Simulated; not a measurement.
Time series of an NVE run of MoSi2 (C11b type), cell Si36Mo18, with the crystal as the starting point, held near 2 GPa [in the run: it stayed crystalline; density 6.21 g/cm³]. Computed with PBE (plane waves, PAW). Free energies are counted from the first row's. On the run's last frame a denser k-mesh moved the forces by 0.048 eV/Å rms, the static pressure by 0.12 GPa and the free energy by 3 meV/atom, which is about how far such values are converged.

```
t (fs)  F − F0 (eV)  E_kin (eV)  P (GPa)
------  -----------  ----------  -------
0.0           0.000       2.078     1.87
84.0          0.016       2.063     2.01
168.0        -0.092       2.171     1.94
252.0        -0.343       2.420     1.74
336.0        -0.216       2.293     1.86
420.0        -0.027       2.104     1.96
504.0         0.037       2.041     1.98
588.0         0.244       1.836     1.98
672.0         0.217       1.861     2.06
756.0        -0.102       2.180     1.92
840.0         0.333       1.746     2.10
924.0        -0.166       2.244     1.88
1008.0       -0.333       2.410     1.78
1092.0       -0.335       2.412     1.70
1176.0        0.081       1.997     1.85
1260.0        0.046       2.032     1.88
1344.0       -0.382       2.458     1.68
1428.0        0.196       1.882     2.09
1512.0        0.163       1.915     2.05
1596.0        0.202       1.877     2.15
1680.0       -0.035       2.113     2.04
1764.0       -0.266       2.343     1.88
1848.0        0.090       1.988     1.98
1932.0        0.118       1.961     1.86
2016.0       -0.112       2.190     1.76
2100.0        0.041       2.037     1.83
2184.0       -0.228       2.306     1.73
2268.0        0.021       2.057     1.89
2352.0        0.419       1.661     2.11
2436.0        0.030       2.048     2.04
2520.0        0.050       2.028     2.13
```

Estimate the mean temperature and pressure of the run and judge its energy conservation.

With 3N − 3 = 159 degrees of freedom, T = 2⟨E_kin⟩/((3N − 3)k_B) = 303 ± 1 K over all steps; mean pressure 1.94 ± 0.01 GPa; F + E_kin drifts by 0.00 meV/atom per ps, negligible against the kinetic energy of 38 meV/atom.
